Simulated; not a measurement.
```xyz
20
Lattice="2.7189 -4.7102 0.0027 2.7205 1.5682 4.8014 -5.4539 -3.1523 4.8138" Properties=species:S:1:pos:R:3 pbc="T T T"
In     0.0043     0.0038     2.0782
Ga    -0.0154    -3.1529     6.9206
In    -2.6899    -1.5613     7.5525
In    -0.0492    -3.1655     2.7503
In    -0.0418    -0.0255     5.2044
In    -2.6966    -4.7032     5.1602
In    -2.7211    -1.5810     4.4597
In     2.7148    -1.5649     4.4486
O      1.1031    -4.7247     3.6131
O     -1.5720    -3.1781     8.3483
O     -1.0365    -1.7234     6.0296
O      1.6043    -3.1319     1.2009
O     -1.9123    -6.0465     3.5667
O      0.7914    -1.4118     3.5994
O     -0.8102    -1.7395     1.1907
O     -0.7321    -4.7695     6.0461
O     -1.9984    -3.3483     3.5307
O      3.5472    -3.3215     3.6296
O      1.7600    -3.0076     6.0605
O     -3.5531    -2.9370     5.9821
```

Level of theory: r2SCAN (plane waves to 500 eV, PAW). No spin–orbit coupling. Its k-point mesh 5×4×3, Fermi–Dirac width 0.01 eV.

Problem. Give the composition and order of this alloy cell, and its volume, bond lengths and gap.

Solution. A 20-atom cell of (Ga,In)2O3 started in the corundum structure, site fractions Ga 0.125, In 0.875, short-range order -0.14 among the nearest mixed sites of the first mixed sublattice (0 is random, a negative value favours unlike neighbours), space group P1 at the end.
The volume per atom is 12.34 Å³ and the In–O bonds (within 1.22 times the sum of covalent radii) comes out as 2.190 Å on average, from 2.097 to 2.365 (42). The Ga–O bonds (within 1.22 times the sum of covalent radii) comes out as 2.044 Å on average, from 1.970 to 2.128 (6) and the r2SCAN gap over the mesh and listed points off it comes out as 1.89 eV.
